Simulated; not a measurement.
Consider Cs2SnI6 (space group Fm-3m, No. 225).

```
CELL_PARAMETERS angstrom
      0.00000     6.01654     6.01654
      6.01654     0.00000     6.01654
      6.01654     6.01654     0.00000
ATOMIC_POSITIONS crystal
  Cs 0.25000 0.25000 0.25000
  Cs 0.75000 0.75000 0.75000
  Sn 0.00000 0.00000 0.00000
  I  0.75807 0.24193 0.24193
  I  0.24193 0.75807 0.75807
  I  0.24193 0.75807 0.24193
  I  0.75807 0.24193 0.75807
  I  0.24193 0.24193 0.75807
  I  0.75807 0.75807 0.24193
```

Cartesian axes are those of the cell as printed.

Level of theory: PBE (PAW; 420 eV plane waves; scalar-relativistic without spin-orbit coupling).

Strains are applied to the cell and any free atomic positions relax; under biaxial strain the out-of-plane vector relaxes too; under stress the whole cell relaxes.

One change was made to it. Results:

```csv
quantity,base,after
band gap,0.25 eV,0.26 eV
electron mass,0.25 mₑ (at Γ),0.26 mₑ (at Γ)
energy relative to the base (free energy F),0 meV/atom,+0.2 meV/atom
```

### Question
Which change produced these results?
(A) uniaxial stress, 0.5 GPa tension along x
(B) uniaxial strain ε_xx = +1.15 %
(C) uniaxial strain ε_zz = +5.67 %
(D) biaxial strain −1.64 %, plane normal [001], relaxed out of plane

### Answer
B, uniaxial strain ε_xx = +1.15 %. For comparison, the electron mass in the other runs: uniaxial strain ε_zz = +5.67 % gives 0.33 mₑ along z, 0.31 mₑ across (at Γ); uniaxial stress, 0.5 GPa tension along x gives 0.33 mₑ along x, 0.27 mₑ across (at Γ); biaxial strain −1.64 %, plane normal [001], relaxed out of plane gives 0.23 mₑ (at Γ).

Spin-orbit coupling, missing from the scalar runs, can matter with I. Masses are band curvatures over ±0.01 Å⁻¹ around the edge. Beyond what the load breaks, stability against distortions was not tested. A zero or small gap of Cs2SnI6 can be the functional's error rather than a property of the material.
